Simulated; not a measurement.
**How far PBE and r2SCAN part for AlAs, Nb on a Al site**

Base system: a 16-atom supercell of AlAs in the zinc blende structure (space group F-43m, No. 216; a = 5.728 Å) at its relaxed geometry.

(Cell as relaxed with PBE.)

Levels (PAW): PBE (420 eV, scalar-relativistic without spin-orbit coupling); r2SCAN (500 eV, spin-orbit coupling left out).

Each level relaxes its own structure.

One thing is altered: one Al atom is replaced by Nb, atoms relaxed at fixed cell, starting from a slightly rattled geometry.

```tsv
quantity	PBE	r2SCAN
pressure	1.5 GPa	…
largest displacement of a host atom from its site in the perfect cell	0.06 Å	…
```

Problem. Predict the r2SCAN column.

Solution. 
- pressure, r2SCAN: 1.9 GPa
- largest displacement of a host atom from its site in the perfect cell, r2SCAN: 0.07 Å

PBE's pressure lies 0.4 GPa below r2SCAN's. Neither level is exact; r2SCAN is the comparison here, not a measurement.

Other magnetic orders, which the real material may have, were not ruled out. The cell is small, so the values are those of an ordered compound at a high defect concentration; dilute-limit values will differ. The mesh was chosen for an insulator and is coarse for the gapless case.
